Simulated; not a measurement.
Where the default PAW files enter, the runs use the earlier of the program's two default sets.

Crystal: WS2 (P6_3/mmc, 6 atoms a cell, 17.4 Å³ an atom, 2 GPa at this level); both levels run on this one cell.

Complex bands along the normal of (001) by the program (plane waves, PAW, no spin-orbit coupling). r2SCAN gives a gap of 1.00 eV and a slowest mid-gap decay of 0.209 1/Å.

Problem. What does PBE give on the same cell, and what does that do to the current through 2 nm?

Solution. Gap 0.89 eV, κ = 0.200 1/Å. The mid-gap transmission through 2 nm changes by exp(2 × 20 × (0.209 − 0.200)) = a factor of 1.4 against r2SCAN.

The program is an electronic-structure code.
